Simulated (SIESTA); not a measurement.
**Worked example: self-consistent single point of a (110) slab of NaI (cut from a parent of space group no. 225; 8 atoms in the cell) in SIESTA**

Computed with LDA PW92, numerical atomic orbitals DZP, PseudoDojo LDA standard norm-conserving potentials (rewritten from UPF to PSML) run with SIESTA.

The input file:

```
# files in the folder: I.psml Na.psml (PseudoDojo LDA standard)
SystemName  NaI
SystemLabel nai

NumberOfAtoms                8
NumberOfSpecies              2
%block ChemicalSpeciesLabel
  1 53 I
  2 11 Na
%endblock ChemicalSpeciesLabel
LatticeConstant              1.0 Ang
%block LatticeVectors
     6.489410000    0.000000000    0.000000000
     0.000000000    4.588706000    0.000000000
     0.000000000    0.000000000   20.882997000
%endblock LatticeVectors
AtomicCoordinatesFormat      Bohr
%block AtomicCoordinatesAndAtomicSpecies
     0.000000000    6.503548205   13.228085664  1
     6.131603805    2.167849402   17.563664626  1
     0.000000000    6.503548205   21.899480366  1
     6.131603805    2.167849402   26.235059327  1
     0.000000000    2.167849402   17.563664626  2
     6.131603805    6.503548205   13.228085664  2
     0.000000000    2.167849402   26.235059327  2
     6.131603805    6.503548205   21.899480366  2
%endblock AtomicCoordinatesAndAtomicSpecies

XC.functional                LDA
XC.authors                   PW92
PAO.BasisSize                DZP
PAO.EnergyShift              0.01 Ry
MeshCutoff                   300 Ry
%block kgrid.MonkhorstPack
    4   0   0  0.0
    0   5   0  0.0
    0   0   1  0.0
%endblock kgrid.MonkhorstPack
OccupationFunction           FD
ElectronicTemperature        0.01 eV

MaxSCFIterations             150
SCF.Mixer.Method             Broyden
SCF.Mixer.Weight             0.1
SCF.Mixer.History            6
SCF.DM.Tolerance             1.0E-04
Diag.ParallelOverK           true
WriteForces                  true
Charge.Mulliken              end
```

Output, abridged:

```
reinit: Reading from file input.fdf

reinit: System Name: NaI
reinit: System Label: nai

coor:   Atomic-coordinates input format  =     Cartesian coordinates
coor:                                            (in Bohr units)

siesta: Atomic coordinates (Bohr) and species
siesta:      0.00000   6.50355  13.22809  1        1
siesta:      6.13160   2.16785  17.56366  1        2
siesta:      0.00000   6.50355  21.89948  1        3
siesta:      6.13160   2.16785  26.23506  1        4
siesta:      0.00000   2.16785  17.56366  2        5
siesta:      6.13160   6.50355  13.22809  2        6
siesta:      0.00000   2.16785  26.23506  2        7
siesta:      6.13160   6.50355  21.89948  2        8

siesta: System type = slab

initatomlists: Number of atoms, orbitals, and projectors:      8    88   160

siesta: ******************** Simulation parameters ****************************
redata: Spin configuration                          = none
redata: Time-Reversal Symmetry                      = T
redata: Number of Atomic Species                    =        2
redata: Mesh Cutoff                                 =   300.0000 Ry
redata: Net charge of the system                    =     0.0000 |e|
redata: Min. number of SCF Iter                     =        0
redata: Max. number of SCF Iter                     =      150
redata: SCF convergence failure will abort job
redata: SCF mix quantity                            = Hamiltonian
redata: Mix DM or H after convergence               =   F
redata: Recompute H after scf cycle                 =   F
redata: Mix DM in first SCF step                    =   T
redata: No kicks to SCF
redata: DM Mixing Weight for Kicks                  =     0.5000
redata: Require Harris convergence for SCF          =   F
redata: Harris energy tolerance for SCF             =     0.000100 eV
redata: Require DM convergence for SCF              =   T
   [... lines left out ...]
diag: Parallel distribution                         =     1 x     1
diag: Used triangular part                          = Lower
diag: Absolute tolerance                            =  0.100E-15
diag: Orthogonalization factor                      =  0.100E-05
diag: Memory factor                                 =  1.0000

superc: Internal auxiliary supercell:     3 x     5 x     1  =      15
superc: Number of atoms, orbitals, and projectors:    120   1320   2400

                        Single-point calculation

superc: Internal auxiliary supercell:     3 x     5 x     1  =      15
superc: Number of atoms, orbitals, and projectors:    120   1320   2400

outcell: Unit cell vectors (Ang):
        6.489410    0.000000    0.000000
        0.000000    4.588706    0.000000
        0.000000    0.000000   20.882997

outcell: Cell vector modules (Ang)   :    6.489410    4.588706   20.882997
outcell: Cell angles (23,13,12) (deg):     90.0000     90.0000     90.0000
outcell: Cell volume (Ang**3)        :    621.8538
new_DM -- step:     1
Initializing Density Matrix...

Attempting to read DM from file... Failed...
DM filled with atomic data:

InitMesh: MESH = 72 x 48 x 240 = 829440
InitMesh: Mesh cutoff (required, used) =   300.000   302.415 Ry

stepf: Fermi-Dirac step function
        iscf     Eharris(eV)        E_KS(eV)     FreeEng(eV)     dDmax    Ef(eV) dHmax(eV)
   scf:    1    -6397.349829    -6385.504195    -6385.504195  0.617405 -3.151650  3.202590
   scf:    2    -6385.664363    -6385.586301    -6385.586301  0.008229 -3.280009  2.800873
   scf:    3    -6385.848305    -6385.753660    -6385.753660  0.036848 -3.921850  1.008939
   scf:    4    -6385.783908    -6385.772447    -6385.772447  0.017337 -4.192448  0.328438
   scf:    5    -6385.772596    -6385.772928    -6385.772928  0.004907 -4.285929  0.156444
   scf:    6    -6385.776051    -6385.775031    -6385.775031  0.008889 -4.329156  0.007252
   [... 2 lines left out ...]
   scf:    9    -6385.775050    -6385.775048    -6385.775048  0.000442 -4.329732  0.002068
   scf:   10    -6385.775048    -6385.775048    -6385.775048  0.000099 -4.329676  0.001865
   scf:   11    -6385.775048    -6385.775048    -6385.775048  0.000064 -4.329540  0.001560
   scf:   12    -6385.775049    -6385.775048    -6385.775048  0.000058 -4.329390  0.001237
   scf:   13    -6385.775049    -6385.775049    -6385.775049  0.000056 -4.329252  0.000943
SCF Convergence by DM+H criterion
max |DM_out - DM_in|         :     0.0000561216
max |H_out - H_in|      (eV) :     0.0009427141
SCF cycle converged after 13 iterations

Using DM_out to compute the final energy and forces

siesta: E_KS(eV) =            -6385.7750

siesta: E_KS - E_eggbox =     -6385.7750

siesta: Atomic forces (eV/Ang):
     1    0.000000    0.000000    0.277759
     2   -0.000000    0.000000   -0.168603
     3    0.000000    0.000000    0.168603
     4    0.000000   -0.000000   -0.277759
     5    0.000000   -0.000000   -0.212905
     6   -0.000000   -0.000000    0.505662
     7   -0.000000   -0.000000   -0.505663
     8   -0.000000   -0.000000    0.212904
   Tot   -0.000000   -0.000000   -0.000000
   Max    0.505663
   Res    0.184074    sqrt( Sum f_i^2 / 3N )
   Max    0.505663    constrained

Stress tensor Voigt[x,y,z,yz,xz,xy] (kbar):       20.64        9.95       11.66        0.00       -0.00       -0.00
(Free)E + p*V (eV/cell)    -6391.2413
Target enthalpy (eV/cell)    -6385.7750

siesta: Program's energy decomposition (eV):
siesta: Ebs     =     -1407.924963
siesta: Eions   =      8259.085526
siesta: Ena     =      1022.984316
siesta: Ekin    =      3365.919153
siesta: Enl     =     -1390.860523
siesta: Eso     =         0.000000
siesta: Edftu   =         0.000000
siesta: DEna    =        34.097565
siesta: DUscf   =         1.087974
siesta: DUext   =         0.000000
siesta: Ex      =     -1038.212651
siesta: Ec      =      -121.705356
siesta: Exc     =     -1159.918007
siesta: Eharris =     -6385.775049
siesta: Etot    =     -6385.775049
siesta: FreeEng =     -6385.775049

siesta: Atomic forces (eV/Ang):
siesta:      1    0.000000    0.000000    0.277759
siesta:      2   -0.000000    0.000000   -0.168603
siesta:      3    0.000000    0.000000    0.168603
siesta:      4    0.000000   -0.000000   -0.277759
siesta:      5    0.000000   -0.000000   -0.212905
siesta:      6   -0.000000   -0.000000    0.505662
siesta:      7   -0.000000   -0.000000   -0.505663
siesta:      8   -0.000000   -0.000000    0.212904
siesta: ----------------------------------------
   [... lines left out ...]
siesta: Cell volume =        621.853772 Ang**3
siesta:         -14.08345654        -10.20422070  kBar
   [... lines left out ...]
              0.003   0.003   0.003   0.003   0.003
   3  6.740   1.702   0.095   1.511   1.563   1.507   0.127   0.085   0.136
              0.003   0.003   0.003   0.003   0.003
   4  6.906   1.718   0.087   1.676   1.807   1.524   0.046  -0.038   0.078
              0.001   0.001   0.002   0.001   0.003

Species: Na
Atom  Qatom  Qorb
               2s      3s      3s      2py     2pz     2px     3py     3pz
               3px
   5  9.378   1.998   0.606  -0.095   2.008   2.006   2.007   0.285   0.293
              0.271
   6  8.976   1.998   0.434  -0.021   2.003   2.004   2.002   0.135   0.141
              0.279
   7  8.976   1.998   0.434  -0.021   2.003   2.004   2.002   0.135   0.141
              0.279
   8  9.378   1.998   0.606  -0.095   2.008   2.006   2.007   0.285   0.293
              0.271

mulliken: Qtot =       64.000

Mulliken Atomic Populations:
Atom #   charge [q] valence [e]  Species
     1     0.093707    6.906293  I
     2     0.260203    6.739797  I
     3     0.260203    6.739797  I
     4     0.093707    6.906293  I
     5    -0.378235    9.378235  Na
     6     0.024326    8.975674  Na
     7     0.024326    8.975674  Na
     8    -0.378235    9.378235  Na
 Total    -0.000000

siesta: Electric dipole (a.u.)  =   -0.000000   -0.000000   -0.000000
siesta: Electric dipole (Debye) =   -0.000000   -0.000000   -0.000000
```

The run converged in 13 iterations.

The starting cell has typed, rounded lattice constants, without a prior relaxation at this level. The slab is cut from that crystal, and its faces are unrelaxed. Its lattice was rescaled by up to half a per cent. Spin polarisation is off, as suits a closed-shell salt; a gap of a slab can lie between surface states. Values carry the incompleteness of an atom-centred basis. The Mulliken charges of all I atoms and of the two inner Na atoms have the wrong sign for an ionic salt of Na⁺ and I⁻, and those of the two outer Na atoms are close to zero: they depend on how the overlap of diffuse orbitals is shared out, and aren't to be read as the real charge transfer.

Cost on one core of a shared machine: roughly 40 s.
